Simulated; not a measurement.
## (Si,Ge,Sn): Sn7Ge4Si5

A 16-atom cell of (Si,Ge,Sn) started in the hexagonal diamond (lonsdaleite) structure, site fractions Si 0.312, Ge 0.250, Sn 0.438, short-range order -0.01 among the nearest mixed sites of the first mixed sublattice (0 is random, a negative value favours unlike neighbours), space group P1 at the end.

The mixing enthalpy is taken against the end members in the hexagonal diamond (lonsdaleite) type (which need not be the stable form of every end member), relaxed in the same cell and mesh.

Methods: PBE (plane waves to 420 eV, PAW); PBE with spin-orbit coupling (plane waves to 420 eV, PAW); HSE06 (plane waves to 420 eV, PAW). Geometries and values that name no level are of the first. Values not marked SOC have no spin–orbit coupling. Its k-point mesh 4×4×4, Fermi–Dirac width 0.01 eV. HSE06 ran on meshes of its own (3×3×3); its edges and gaps are taken over the mesh and over extra points off it, mostly where PBE has its edges.

The volume per atom comes out as 27.75 Å³. The Si–Sn bonds (within 1.22 times the sum of covalent radii) is 2.611 Å on average, from 2.573 to 2.668 (9) and the Ge–Si bonds (within 1.22 times the sum of covalent radii) is 2.500 Å on average, from 2.437 to 2.554 (7). The Sn–Sn bonds (within 1.22 times the sum of covalent radii) comes out as 2.802 Å on average, from 2.778 to 2.822 (7) and the Ge–Sn bonds (within 1.22 times the sum of covalent radii) comes out as 2.684 Å on average, from 2.651 to 2.711 (5). The mixing enthalpy per site of the mixed sublattice is 121 meV, the departure of the mean lattice parameter from Vegard's line is under 0.15 %, inside the noise of the relaxations and the PBE gap over the mesh and listed points off it comes out as closed or nearly so. The HSE06 gap (3×3×3 mesh) is 0.06 eV and the PBE+SOC gap over the mesh and listed points off it is closed or nearly so.

```yaml
crystal:
  lattice:
    - [-4.24394, -0.00051, -7.00904]
    - [4.26426, -0.00536, -7.02129]
    - [4.25821, -7.44157, -0.00910]
  atoms:
    - { symbol: Si, position: [0.29780, 0.65210, 0.14298] }
    - { symbol: Sn, position: [0.78335, 0.14321, 0.14143] }
    - { symbol: Ge, position: [0.31051, 0.61721, 0.68881] }
    - { symbol: Sn, position: [0.80574, 0.12484, 0.68624] }
    - { symbol: Sn, position: [0.68415, 0.37457, 0.32984] }
    - { symbol: Sn, position: [0.20418, 0.83945, 0.34119] }
    - { symbol: Si, position: [0.68772, 0.38378, 0.82278] }
    - { symbol: Ge, position: [0.21664, 0.86264, 0.83891] }
    - { symbol: Sn, position: [0.89334, 0.56693, 0.34516] }
    - { symbol: Sn, position: [0.40295, 0.04301, 0.34019] }
    - { symbol: Ge, position: [0.87530, 0.54966, 0.81953] }
    - { symbol: Si, position: [0.38314, 0.05248, 0.83753] }
    - { symbol: Sn, position: [0.11358, 0.46506, 0.14499] }
    - { symbol: Si, position: [0.59762, 0.95664, 0.14305] }
    - { symbol: Si, position: [0.12970, 0.43398, 0.68992] }
    - { symbol: Ge, position: [0.61428, 0.93445, 0.68746] }
```
